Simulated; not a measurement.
## Be(S,Se): Be$_{4}$S$_{3}$Se

A 32-atom cell of Be(S,Se) started in the zinc blende structure, site fractions S 0.750, Se 0.250, short-range order -0.06 among the nearest mixed sites of the first mixed sublattice (0 is random, a negative value favours unlike neighbours), space group P1 at the end.

The mixing enthalpy is taken against the end members in the zinc blende type, relaxed in the same cell and mesh.

Method: PBE (plane waves to 420 eV, PAW). Spin–orbit coupling is left out; PBE gaps are too small against experiment. Its k-point mesh 3×3×3, Fermi–Dirac width 0.01 eV.

* **volume per atom**: 15.18 Å³
* **Be–S bonds (within 1.22 times the sum of covalent radii)**: 2.122 Å on average, from 2.098 to 2.144 (48)
* **Be–Se bonds (within 1.22 times the sum of covalent radii)**: 2.214 Å on average, from 2.200 to 2.236 (16)
* **mixing enthalpy per site of the mixed sublattice**: 20 meV
* **departure of the mean lattice parameter from Vegard's line**: under 0.15 %, inside the noise of the relaxations
* **PBE gap over the mesh and listed points off it**: 2.77 eV

```xyz
32
Lattice="-4.9502 4.9527 4.9528 4.9498 -4.9521 4.9518 4.9504 4.9522 -4.9522" Properties=species:S:1:pos:R:3 pbc="T T T"
Be     5.0508     2.4758    -2.4887
Be     5.0556    -0.0044     0.0118
Be     4.9464    -2.4743     2.5767
Be     2.4277     4.9983    -2.4332
Be     0.0501     0.0540    -0.0457
Be     2.4315     2.5277     0.0602
Be     2.4287     0.0550     2.5175
Be     4.9373     2.4761     2.4630
Be     2.4834    -2.4759     4.9610
Be    -0.0171     4.9573     0.0141
Be    -0.0129     2.4762     2.4711
Be     2.4883     4.9567     2.4667
Be    -0.0676    -0.0542     4.9059
Be     2.4836     2.4770     4.8566
Be    -2.4631     4.8439     2.4684
Be    -2.5173     2.4254     4.9095
S      1.2485    -1.2366     3.7257
S      6.2007     1.2626     1.2512
S      1.2219     3.7412    -1.1956
S     -1.2544     1.2358     3.7018
S      1.2240     1.2660     1.2512
S      3.6986     3.7147     1.2487
S      3.7218     1.2395     3.6997
S     -3.7250     3.6876     3.7000
S     -1.2261     3.6880     1.2271
S      1.2508     6.1669     1.2254
S      1.2523     3.7156     3.6760
S      3.7032    -3.7128     3.7279
Se     1.2247     1.2137     6.1784
Se     3.7258     3.7380    -3.7267
Se     3.7264     1.2371    -1.2265
Se     3.7016    -1.2378     1.2502
```
